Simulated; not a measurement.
# AlN: isotropic strain +3.00 %

The parent structure is AlN in the zinc blende structure (space group F-43m, No. 216; a = 4.370 Å).

The change: an isotropic linear strain of +3.00 %, atoms relaxed at fixed cell.

Method: r2SCAN, PAW, 500 eV (without spin-orbit coupling). k-mesh 13×13×13 (Γ-centred); smearing 0.05 eV (Fermi–Dirac).

- Space group = F-43m (No. 216) (base F-43m (No. 216))
- Shortest interatomic distance = 1.949 Å (base 1.892 Å)
- Energy relative to the base (free energy F) = +51 meV/atom
- Band gap = 3.86 eV (base 3.94 eV)
- Gap character = indirect, Γ → X (base indirect, Γ → X)
- Smallest direct gap = 4.04 eV (base 4.84 eV)
- Mean gap deformation potential ΔEg/Δln V = -0.9 eV
- Width of the top valence band = 2.50 eV (base 2.68 eV)
- Electron mass = 0.53 mₑ along k, 0.33 mₑ across (at X) (base 0.51 mₑ along k, 0.33 mₑ across (at X))
- Hole mass (degenerate bands, along [100]) = 0.30, 1.4, 1.4 mₑ (at Γ)
- Valley order (the lowest conduction-band minima on the path, energy above the VBM, named in the base's zone) = X along ⟨100⟩ 3.86 eV; Γ 4.04 eV (base X along ⟨100⟩ 3.94 eV; Γ 4.84 eV)

Final structure:

```xyz
2
Lattice="0.0000 2.2504 2.2504 2.2504 0.0000 2.2504 2.2504 2.2504 0.0000" Properties=species:S:1:pos:R:3 pbc="T T T"
Al     0.0000     0.0000     0.0000
N      1.1252     1.1252     1.1252
```

Cost of the whole job for the changed cell (relaxation, final SCF and bands): roughly 17 core-seconds.

Masses are band curvatures over ±0.01 Å⁻¹ around the edge. Along k means along the line from Γ to the band edge. Whether these cells are dynamically stable was not tested. This is not the structure that AlN has at room temperature and ambient pressure.
